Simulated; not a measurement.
## Effect of uniaxial strain ε_xx = −2.66 % on HfN

Take HfN in the rock salt structure (space group Fm-3m, No. 225; a = 4.548 Å; relaxed with 0.1 eV smearing) as the base. Axes: x, y, z lie along the cube axes.

Modification: uniaxial strain ε_xx = −2.66 %, all other strain components held at zero; the atoms relax in the strained cell.

Level of theory: PBE, no spin-orbit coupling, earlier PAW set. Γ-centred 22×22×22 mesh, Fermi–Dirac width 0.1 eV.

```json
[
 {"quantity": "volume per atom", "base": "11.76 Å³", "changed": "11.45 Å³", "shift": "-0.31 Å³"},
 {"quantity": "shortest interatomic distance", "base": "2.274 Å", "changed": "2.214 Å", "shift": "-0.060 Å"},
 {"quantity": "energy relative to the base (free energy F)", "base": "0 meV/atom", "changed": "+17 meV/atom", "shift": "+17 meV/atom"},
 {"quantity": "pressure (mean of the normal stresses, compression positive)", "base": "0.0 GPa", "changed": "8.0 GPa", "shift": "+8.0 GPa"},
 {"quantity": "band gap", "base": "zero", "changed": "zero", "shift": "–"},
 {"quantity": "stress (xx, yy, zz, yz, xz, xy; compression positive)", "base": "–", "changed": "(17.8, 3.1, 3.1, 0.0, 0.0, 0.0) GPa", "shift": "–"}
]
```

Final structure:

```xyz
2
Lattice="0.0000 2.2741 2.2741 2.2137 0.0000 2.2741 2.2137 2.2741 0.0000" Properties=species:S:1:pos:R:3 pbc="T T T"
N      0.0000     0.0000     0.0000
Hf     2.2137     2.2741     2.2741
```

Whether these cells are dynamically stable was not tested. All final runs are without spin polarisation. An odd electron count without spin: HfN.
